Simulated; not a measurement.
**A computed series for Ir: alloy series**

Take Ir in the fcc (Cu type) structure (space group Fm-3m, No. 225; a = 3.8305 Å) as the base.

The other end (x = 1) is P in the fcc (Cu type) structure (space group Fm-3m, No. 225): 13.97 Å³/atom, gap zero; this end may not be an ambient phase.

P replaces a fraction x of Ir; each row is one arrangement (x, atoms in the cell, starting space group or random), fully relaxed.

Levels (PAW): PBEsol (420 eV, spin-orbit coupling left out); r2SCAN (500 eV, without spin-orbit coupling); PBEsol+SOC (420 eV, spin-orbit coupling included).

Pressures by level, all at the geometries relaxed with PBEsol:

| case | PBEsol | r2SCAN | PBEsol+SOC |
|---|---|---|---|
| base | 0.0 GPa | 4.2 GPa | 0.6 GPa |
| x(P) = 0.333, 3 atoms, P-3m1 | 0.0 GPa | 3.4 GPa | 0.5 GPa |
| x(P) = 0.5, 4 atoms, C2/m | 0.0 GPa | ___ | 0.5 GPa |
| x(P) = 0.75, 4 atoms, I4/mmm | 0.0 GPa | ___ | 0.1 GPa |
| x(P) = 0.75, 4 atoms, C2/m | 0.0 GPa | 3.4 GPa | 0.5 GPa |

Question: Complete the table.

Answer: 
- x(P) = 0.5, 4 atoms, C2/m, r2SCAN: 3.8 GPa
- x(P) = 0.75, 4 atoms, I4/mmm, r2SCAN: 4.5 GPa

Some levels are single points on a geometry relaxed with another level. Differences between runs with and without spin-orbit coupling are approximate. These are small ordered cells, not random alloys; other orderings at the same x differ. Relaxations can't break the symmetry they start with, and stability was not tested. No spin polarisation for Ir2P (odd electron count), IrP and IrP3.
